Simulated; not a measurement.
# Pressure series in LiTaO3

The parent structure is LiTaO3 (space group R3c, No. 161; a = 5.1910 Å, c = 13.9143 Å (hexagonal axes)).

Cell and atoms are relaxed at each pressure.

Levels (PAW, earlier PAW set): PBE (420 eV, spin-orbit coupling left out); r2SCAN (500 eV, spin-orbit coupling left out).

The base cell above is that of PBE; each level relaxes its own structures.

| case | lattice parameter a, PBE | lattice parameter a, r2SCAN |
|---|---|---|
| pressure −2 GPa | 5.226 Å | ___ |
| pressure −1 GPa | 5.208 Å | 5.151 Å |
| pressure 0.3 GPa | 5.186 Å | 5.131 Å |
| pressure 0.7 GPa | 5.180 Å | ___ |
| pressure 1.5 GPa | 5.167 Å | 5.114 Å |
| pressure 3 GPa | 5.145 Å | 5.094 Å |
| pressure 5 GPa | 5.118 Å | 5.069 Å |
| pressure 7.5 GPa | 5.086 Å | ___ |
| pressure 10 GPa | 5.056 Å | ___ |

Q: What belongs in the blanks?

A: 
- pressure −2 GPa, lattice parameter a, r2SCAN: 5.167 Å
- pressure 0.7 GPa, lattice parameter a, r2SCAN: 5.126 Å
- pressure 7.5 GPa, lattice parameter a, r2SCAN: 5.039 Å
- pressure 10 GPa, lattice parameter a, r2SCAN: 5.012 Å

PBE lies above r2SCAN in every row, by 0.045 Å to 0.059 Å. They put the cases in the same order.

Load acts through the strain it causes; cell and atoms are relaxed under it. Stability against distortions was not tested. No other phases were tried under pressure.
